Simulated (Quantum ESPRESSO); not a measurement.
# Quantum ESPRESSO run on Sr₄Nb₂O₉ (P-1, 30 atoms in the cell): self-consistent single point

Computed with LDA (PW92), PseudoDojo standard norm-conserving (LDA) pseudopotentials (plane waves; Quantum ESPRESSO).

This input was run:

```fortran
&CONTROL
    calculation = 'scf',
    prefix = 'sr4nb2o9',
    outdir = './work',
    pseudo_dir = './',
    tprnfor = .true.,
    tstress = .true.,
/
&SYSTEM
    ibrav = 0,
    nat = 30,
    ntyp = 3,
    ecutwfc = 85,
    occupations = 'fixed',
    nbnd = 124,
/
&ELECTRONS
    conv_thr = 1.0d-10,
/
ATOMIC_SPECIES
Sr    87.6200  Sr.upf
Nb    92.9064  Nb.upf
O     15.9990  O.upf
ATOMIC_POSITIONS {crystal}
Sr    0.3367400000    0.3591500000    0.8669400000
Sr    0.6632600000    0.6408500000    0.1330600000
Sr    0.0037100000    0.0088400000    0.7475700000
Sr    0.9962900000    0.9911600000    0.2524300000
Sr    0.0000000000    0.0000000000    0.0000000000
Sr    0.0000000000    0.0000000000    0.5000000000
Sr    0.6658400000    0.6603400000    0.3565300000
Sr    0.3341600000    0.3396600000    0.6434700000
Nb    0.6687400000    0.6755500000    0.6563600000
Nb    0.3312600000    0.3244500000    0.3436400000
Nb    0.3369300000    0.3056600000    0.1509000000
Nb    0.6630700000    0.6943400000    0.8491000000
O     0.6523900000    0.0724400000    0.3946500000
O     0.3476100000    0.9275600000    0.6053500000
O     0.0762100000    0.2619700000    0.3949100000
O     0.9237900000    0.7380300000    0.6050900000
O     0.2725400000    0.6376300000    0.3967200000
O     0.7274600000    0.3623700000    0.6032800000
O     0.9602200000    0.4559000000    0.7523600000
O     0.0397800000    0.5441000000    0.2476400000
O     0.4493700000    0.6062400000    0.7562000000
O     0.5506300000    0.3937600000    0.2438000000
O     0.5883200000    0.9841600000    0.7495600000
O     0.4116800000    0.0158400000    0.2504400000
O     0.3537400000    0.9532200000    0.9020700000
O     0.6462600000    0.0467800000    0.0979300000
O     0.9263400000    0.7678700000    0.8877900000
O     0.0736600000    0.2321300000    0.1122100000
O     0.7223700000    0.4009800000    0.9138500000
O     0.2776300000    0.5990200000    0.0861500000
K_POINTS {automatic}
3 3 1  0 0 0
CELL_PARAMETERS {angstrom}
   5.9327100000     0.0000000000     0.0000000000
   2.9618080000     5.1724670000     0.0000000000
   0.0061540000    -0.0030150000    15.8118590000
```

The program printed (abridged):

```
     Message from routine setup:
     using ibrav=0 with symmetry is DISCOURAGED, use correct ibrav instead
     G-vector sticks info
     --------------------
     sticks:   dense  smooth     PW     G-vecs:    dense   smooth      PW
     Sum        2965    2965    805               346519   346519   48755

     bravais-lattice index     =            0
     lattice parameter (alat)  =      11.2112  a.u.
     unit-cell volume          =    3274.3898 (a.u.)^3
     number of atoms/cell      =           30
     number of atomic types    =            3
     number of electrons       =       240.00
     number of Kohn-Sham states=          124
     kinetic-energy cutoff     =      85.0000  Ry
     charge density cutoff     =     340.0000  Ry
     scf convergence threshold =      1.0E-10
     mixing beta               =       0.7000
     number of iterations used =            8  plain     mixing
     Exchange-correlation= SLA  PW   NOGX NOGC
                           (   1   4   0   0   0   0   0)

     crystal axes: (cart. coord. in units of alat)
               a(1) = (   1.000000   0.000000   0.000000 )
               a(2) = (   0.499234   0.871856   0.000000 )
               a(3) = (   0.001037  -0.000508   2.665200 )

     reciprocal axes: (cart. coord. in units 2 pi/alat)
               b(1) = (  1.000000 -0.572610 -0.000498 )
               b(2) = ( -0.000000  1.146979  0.000219 )
               b(3) = (  0.000000  0.000000  0.375206 )

     ./Sr.upf
     Pseudo is Norm-conserving + core correction, Zval = 10.0
     Using radial grid of 1812 points,  6 beta functions with:

     ./Nb.upf
     Pseudo is Norm-conserving + core correction, Zval = 13.0
     Using radial grid of 1640 points,  6 beta functions with:

     ./O.upf
     Pseudo is Norm-conserving + core correction, Zval =  6.0
     Using radial grid of  926 points,  5 beta functions with:

     atomic species   valence    mass     pseudopotential
   [... lines left out ...]
         5        Sr     tau(   5) = (   0.0000000   0.0000000   0.0000000  )
         6        Sr     tau(   6) = (   0.0005186  -0.0002541   1.3326000  )
   [... 19 lines left out ...]
        26        O      tau(  26) = (   0.6697157   0.0407356   0.2610030  )
        27        O      tau(  27) = (   1.3106074   0.6690207   2.3661380  )
        28        O      tau(  28) = (   0.1896635   0.2023268   0.2990621  )
        29        O      tau(  29) = (   0.9235006   0.3491323   2.4355931  )
        30        O      tau(  30) = (   0.5767703   0.5222152   0.2296070  )

     number of k points=     5
                       cart. coord. in units 2pi/alat
        k(    1) = (   0.0000000   0.0000000   0.0000000), wk =   0.2222222
        k(    2) = (   0.0000000   0.3823263   0.0000729), wk =   0.4444444
        k(    3) = (   0.3333333  -0.1908701  -0.0001661), wk =   0.4444444
        k(    4) = (   0.3333333   0.1914562  -0.0000932), wk =   0.4444444
        k(    5) = (   0.3333333  -0.5731964  -0.0002390), wk =   0.4444444

     Dense  grid:   346519 G-vectors     FFT dimensions: (  72,  72, 180)

     Initial potential from superposition of free atoms

     starting charge     239.9358, renormalised to     240.0000
     Self-consistent Calculation

     iteration #  1     ecut=    85.00 Ry     beta= 0.70
     Davidson diagonalization with overlap
     ethr =  1.00E-02,  avg # of iterations =  2.0

     total energy              =   -1637.49098008 Ry
     estimated scf accuracy    <      13.83370499 Ry

     iteration #  2     ecut=    85.00 Ry     beta= 0.70
     Davidson diagonalization with overlap
     ethr =  5.76E-03,  avg # of iterations =  6.0

     total energy              =   -1630.20096522 Ry
     estimated scf accuracy    <      80.47275461 Ry

     iteration #  3     ecut=    85.00 Ry     beta= 0.70
     Davidson diagonalization with overlap
     ethr =  5.76E-03,  avg # of iterations =  5.8

     total energy              =   -1644.59117575 Ry
     estimated scf accuracy    <       5.79051087 Ry

   [... 15 blocks of this kind left out ...]

     iteration # 19     ecut=    85.00 Ry     beta= 0.70
     Davidson diagonalization with overlap
     ethr =  1.02E-13,  avg # of iterations =  3.4

     total energy              =   -1645.07356501 Ry
     estimated scf accuracy    <          1.0E-10 Ry

     iteration # 20     ecut=    85.00 Ry     beta= 0.70
     Davidson diagonalization with overlap
     ethr =  1.00E-13,  avg # of iterations =  2.0
     End of self-consistent calculation

          k = 0.0000 0.0000 0.0000 ( 43371 PWs)   bands (ev):

   -47.4895 -47.4894 -47.4291 -47.4291 -25.7826 -25.7824 -25.6179 -25.6172
   -25.5575 -25.5569 -25.2003 -24.9771 -23.8271 -23.8269 -23.7707 -23.7707
   -23.7478 -23.7478 -23.6964 -23.6964 -23.6860 -23.6859 -23.5092 -23.5091
    -9.6721  -9.5388  -9.5032  -9.4598  -9.4162  -9.3773  -9.3276  -9.2578
    -9.1965  -9.1710  -9.0888  -9.0726  -9.0060  -8.9161  -8.8988  -8.8212
    -8.7969  -8.7398  -7.8331  -7.8319  -7.6876  -7.6827  -7.5855  -7.5851
    -7.5645  -7.5518  -7.5421  -7.4852  -7.4400  -7.3567  -7.3284  -7.2523
    -7.2330  -7.2309  -7.0780  -7.0035  -6.8404  -6.7980  -6.7406  -6.6866
    -6.6124  -6.5269   3.1722   3.1840   3.3321   3.4008   3.4515   3.4753
     3.4846   3.5156   3.5443   3.5893   3.6091   3.7449   3.7822   3.8075
     4.0061   4.0193   4.0370   4.0819   4.1368   4.3344   4.3922   4.5387
     4.6188   4.6707   4.8492   4.9231   4.9364   4.9700   5.0050   5.0618
     5.1650   5.1905   5.2600   5.2974   5.5824   5.5979   5.6250   5.7244
     5.7736   5.8497   5.9231   5.9300   5.9509   5.9669   5.9979   6.1221
     6.1343   6.1688   6.2807   6.3678   6.3960   6.5000   6.5070   6.5501
    10.1846  10.2905  10.4870  10.5919

          k = 0.0000 0.3823 0.0001 ( 43308 PWs)   bands (ev):

   -47.4894 -47.4894 -47.4291 -47.4291 -25.7805 -25.7804 -25.6205 -25.6201
   -25.5594 -25.5592 -25.2006 -24.9775 -23.8273 -23.8272 -23.7708 -23.7707
   -23.7449 -23.7447 -23.6963 -23.6961 -23.6841 -23.6839 -23.5094 -23.5093
    -9.9280  -9.8337  -9.6300  -9.4438  -9.3904  -9.3604  -9.2686  -9.2435
    -9.2184  -9.1786  -9.1055  -9.0604  -9.0215  -8.8911  -8.8067  -8.7608
    -8.5954  -8.5634  -7.8286  -7.8244  -7.7415  -7.7207  -7.6065  -7.5755
    -7.5681  -7.5279  -7.5006  -7.4833  -7.3766  -7.3145  -7.2766  -7.2434
    -7.1949  -7.1721  -7.0614  -6.9953  -6.8536  -6.8127  -6.6969  -6.6560
    -6.6292  -6.4802   3.0316   3.1065   3.1309   3.2203   3.3572   3.3677
     3.4175   3.4842   3.5116   3.5380   3.5595   3.6449   3.7550   3.7654
     3.8655   3.9951   4.0282   4.1162   4.2312   4.2510   4.4110   4.4849
   [... lines left out ...]
     highest occupied, lowest unoccupied level (ev):     6.6000   10.1846
!    total energy              =   -1645.07356501 Ry
   [... lines left out ...]

     convergence has been achieved in  20 iterations

     Forces acting on atoms (cartesian axes, Ry/au):

     atom    1 type  1   force =    -0.00186843   -0.00070673   -0.01061612
     atom    2 type  1   force =     0.00186843    0.00070673    0.01061612
     atom    3 type  1   force =    -0.00116437   -0.00186127   -0.00046250
     atom    4 type  1   force =     0.00116437    0.00186127    0.00046250
     atom    5 type  1   force =     0.00000000    0.00000000    0.00000000
     atom    6 type  1   force =     0.00000000    0.00000000    0.00000000
   [... 19 lines left out ...]
     atom   26 type  3   force =    -0.01936952    0.02363135    0.02029507
     atom   27 type  3   force =    -0.02997392   -0.01084600   -0.01133622
     atom   28 type  3   force =     0.02997392    0.01084600    0.01133622
     atom   29 type  3   force =     0.00430621    0.02288251   -0.02690741
     atom   30 type  3   force =    -0.00430621   -0.02288251    0.02690741

     Total force =     0.135927     Total SCF correction =     0.000018

          total   stress  (Ry/bohr**3)                   (kbar)     P=     -100.87
  -0.00071958  -0.00000373   0.00000825         -105.85       -0.55        1.21
  -0.00000373  -0.00072025   0.00001132           -0.55     -105.95        1.66
   0.00000825   0.00001132  -0.00061728            1.21        1.66      -90.81

   JOB DONE.
```

The run converged in 20 iterations.

The starting cell comes from a database of computed structures (which also holds hypothetical and non-ambient phases and stackings), without a prior relaxation at this level. With a pressure of about -10 GPa the cell is away from its equilibrium volume at this level.

Cost on one core of a shared machine: roughly 20 min.
